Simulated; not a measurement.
A structure of arsenene on arsenene on arsenene (facing As atop As, which symmetry holds and which is mostly a maximum against sliding; arsenene a predicted or substrate-bound sheet, here free) off equilibrium:

```
CELL_PARAMETERS angstrom
      3.57185     0.00000     0.00000
     -1.78592     3.09331     0.00000
      0.00000     0.00000    28.90000
ATOMIC_POSITIONS crystal
  As 0.33333 0.66667 0.31142
  As 0.66666 0.33333 0.35986
  As 0.66666 0.33333 0.47578
  As 0.00000 0.00000 0.52422
  As 0.00000 0.00000 0.64014
  As 0.33333 0.66667 0.68858
```

All values below come from PBE+D3(BJ) (plane waves to 420 eV, PAW). Spin–orbit coupling is left out. Its k-point mesh 9×9×1, Fermi–Dirac width 0.01 eV. A dipole correction is on.

Q: What forces act on the atoms (eV/Å, in the order given)?

A: 
| atom | Fx | Fy | Fz |
|---|---|---|---|
| As1 | 0.000 | 0.000 | -0.027 |
| As2 | 0.000 | 0.000 | -0.191 |
| As3 | 0.000 | 0.000 | 0.137 |
| As4 | 0.000 | 0.000 | -0.137 |
| As5 | 0.000 | 0.000 | 0.190 |
| As6 | 0.000 | 0.000 | 0.027 |
